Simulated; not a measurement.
Surface: alpha-Al2O3(0001), fully hydroxylated, (sqrt3 x sqrt3)R30 cell, 3 oxygen layers, lowest OH layer fixed; cell 8.3 x 8.3 Å at 120°; about 4 Å thick over its heavy atoms, 18 atoms held. Method: PBE-D3(BJ) (plane waves to 420 eV, PAW). k mesh 1 x 1 x 1. The slab states were run without spin polarisation. Slab thickness, cell and mesh are as stated and are not converged limits. Each barrier is the saddle point's height over the relaxed start (climbing-image NEB, finished by a saddle search where needed); no vibrational corrections are included. A partial Hessian shows a single imaginary mode at the top, within the atoms moved. The relaxed ends are local minima reached from one prepared geometry each.

Step: H2O attacks the fragment of SiH4 (once exchanged) and H2 forms, starting from the surface left by an earlier step (SiH4 exchanges a ligand with a surface O-H group and H2 forms), after H2 has left.

Start:

| atom | x (Å) | y (Å) | z (Å) |
|---|---|---|---|
| O(3) | -3.907 | 4.226 | 6.281 |
| O(7) | -4.015 | 1.279 | 6.178 |
| H(48) | -6.306 | 5.153 | 7.076 |
| H(54) | -1.454 | 5.039 | 7.070 |
| H(55) | -4.551 | 2.091 | 6.173 |
| Si(a0) | -3.993 | 4.163 | 7.918 |
| H(a2) | -5.414 | 4.363 | 8.374 |
| H(a3) | -3.568 | 2.837 | 8.447 |
| H(a4) | -3.200 | 5.235 | 8.592 |
| O(b0) | -0.689 | 3.829 | 8.571 |
| H(b1) | -1.142 | 3.264 | 7.897 |
| H(b2) | -1.265 | 3.808 | 9.350 |

End:

```csv
atom,x (Å),y (Å),z (Å)
O(3),-3.899,4.226,6.273
O(7),-4.010,1.287,6.175
H(48),-6.356,5.279,7.116
H(54),-1.625,5.084,7.071
H(55),-4.539,2.105,6.166
Si(a0),-3.909,4.113,7.918
H(a2),-4.733,2.940,8.337
H(a3),-3.169,0.513,8.497
H(a4),-4.490,5.347,8.527
O(b0),-2.355,3.957,8.476
H(b1),-2.776,0.424,9.135
H(b2),-1.922,3.313,7.849
```

### Question
Give the geometry at the top of the path.

### Answer
```csv
atom,x (Å),y (Å),z (Å)
O(3),-3.89,4.27,6.35
O(7),-4.03,1.29,6.17
H(48),-6.30,5.05,7.07
H(54),-1.53,4.97,7.03
H(55),-4.55,2.11,6.16
Si(a0),-4.01,4.29,7.97
H(a2),-5.42,3.88,8.36
H(a3),-3.64,2.67,8.42
H(a4),-4.03,5.66,8.59
O(b0),-2.14,4.19,8.65
H(b1),-2.75,3.13,8.68
H(b2),-2.11,4.65,9.51
```
It lies 1.81 eV over the start.
